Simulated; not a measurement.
Take V in the bcc (W type) structure (space group Im-3m, No. 229; a = 2.999 Å; relaxed with 0.1 eV smearing) as the base. Axes: x, y, z lie along the cube axes.

All numbers come from PBE (PAW, no SOC), earlier PAW set.

A first run, uniaxial strain ε_xx = +1.31 %, gives secant values C11 ≈ 260 GPa and C12 ≈ 130 GPa from its stress. A second run applies isotropic strain −2.88 %.

Task: What does linear elasticity predict for the bulk modulus −ΔP/(ΔV/V₀) in the second run, and what does the run give?

Result: Linear elasticity: (C11 + 2 C12)/3 = 170 GPa. The run gives 220 GPa; any difference comes from nonlinear terms at these strains and numerical noise.

Whether these cells are dynamically stable was not tested. The final runs are not spin-polarised.
